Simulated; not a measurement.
A junction of SrZrO3 and BaHfO3 (cubic perovskite type) with the (001) plane, the lattice of BaHfO3, like interfaces with one more cation plane of SrZrO3 has a valence offset of -0.18 eV and a conduction offset of +0.20 eV (BaHfO3 less SrZrO3; cell Sr5O24Zr4Hf4Ba3).

Plane-wave PAW runs of the program at 420 eV without spin–orbit coupling: superlattices relaxed at PBE give the line-up of the potential, and HSE06 the edges of the strained bulks, on coarser meshes and at the points of PBE's edges. Conduction edges are the lowest valleys, and lattices are PBE's, which mostly lie over measured ones. Materials are held in the type named, stable or not.

The perovskites are held untilted by symmetry.

The pair is picked from cases where an offset moves by 0.05 eV or more; larger jumps than 0.2 eV per 1 % of strain, or 0.6 eV, are left out as doubtful line-ups.

Q: How do they change on going to the lattice of KTaO3, all else kept?

A: The valence offset stays within 0.05 eV, at -0.19 eV, and the conduction offset moves by -0.15 eV to +0.05 eV.
